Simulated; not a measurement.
Defect calculation: Nb on the Hf site + O interstitial in monoclinic HfO2

Calculation: PBE, PAW (plane waves to 420 eV). Cell: 96 sites, 2×2×2 repeats of a cell of 12 atoms; final energies on a 2×2×2 shifted mesh. Sites at the start: the Hf site; void 2.45 Å away. Charged cells carry a point-charge image correction with potential alignment at far atoms. Dielectric constants: PBE linear response of the host. Host gap at this level: 4.04 eV. Finite-size and sampling errors can reach tenths of an eV here. Levels are measured in PBE's own, too narrow, gap. Spin–orbit coupling is left out, which matters for these heavy elements. Each state is the lowest found from its start.

Formation energies E_f are given with the Fermi level at the valence-band maximum. Chemical conditions: O-rich (Δμ(Hf) = -10.38 eV, Δμ(O) = 0.00 eV, Δμ(Nb) = -9.27 eV, bounded by Nb2O5 (C2/c); only phases computed here count, gases as isolated molecules at 0 K). Reference phases: Hf: hcp Hf, Nb: bcc Nb, O: O2 molecule in a box.

The name describes the start; the neighbours show where the atoms ended.

Charges with a result: +1, 0, −1. Others weren't obtained, and one of them could lie lower, also by skipping a charge.

```tsv
charge	moment (μB)	point group	largest move off a lattice site (Å)	neighbours of the last O atom of the defect at the end (Å)	image correction with alignment (eV)	E_f, O-rich (eV)
+1	not spin-polarised	C1	0.46	O 1.48, Nb 2.03, Hf 2.32, O 2.41, O 2.48, O 2.56	0.06	1.20
0	1.0	C1	0.58	Nb 2.00, O 2.04, Hf 2.24, O 2.33	0.00	2.48
−1	not spin-polarised	C1	0.83	Nb 2.03, Hf 2.16, Hf 2.18, O 2.34, O 2.35	0.09	3.29
```

Point groups are those of the whole cell at tolerances of 0.03 and 0.1 Å ("near" where only the looser one holds); none is given for unsettled states.

Transition levels above the valence-band maximum: ε(+1/0) = 1.28 eV; ε(0/−1) = 0.82 eV. On the lower envelope of the bound states, inside the gap: (+1/−1) at 1.05 eV; the others aren't thermodynamic.

Flagged in the runs: a host whose relaxation on this sampling wasn't shown to rest, a strain field that reaches the edge of the cell.
